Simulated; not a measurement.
# BeSe: response to strain

Start from BeSe in the zinc blende structure (space group F-43m, No. 216).

```yaml
crystal:
  lattice:
    - [0.00000, 2.56445, 2.56445]
    - [2.56445, 0.00000, 2.56445]
    - [2.56445, 2.56445, 0.00000]
  atoms:
    - { symbol: Be, position: [0.00000, 0.00000, 0.00000] }
    - { symbol: Se, position: [0.25000, 0.25000, 0.25000] }
```

Cartesian axes are those of the cell as printed.

Strains are applied to the cell and any free atomic positions relax; under biaxial strain the out-of-plane vector relaxes too.

The values are results of PBEsol (PAW, without spin-orbit coupling), not measurements.

Candidates:
(a) biaxial strain −1.50 %, plane normal [001], relaxed out of plane
(b) biaxial strain +0.50 %, plane normal [001], relaxed out of plane
(c) biaxial strain +1.00 %, plane normal [001], relaxed out of plane
(d) biaxial strain −2.50 %, plane normal [001], relaxed out of plane

Notes on the quantities. energy relative to the base: free energy F.

**Question.** Order them by energy relative to the base, lowest first.

**Answer.** (b) biaxial strain +0.50 %, plane normal [001], relaxed out of plane (+0.4 meV/atom), (c) biaxial strain +1.00 %, plane normal [001], relaxed out of plane (+1.5 meV/atom), (a) biaxial strain −1.50 %, plane normal [001], relaxed out of plane (+3.5 meV/atom), (d) biaxial strain −2.50 %, plane normal [001], relaxed out of plane (+9.8 meV/atom)

No phonon test of stability was made.
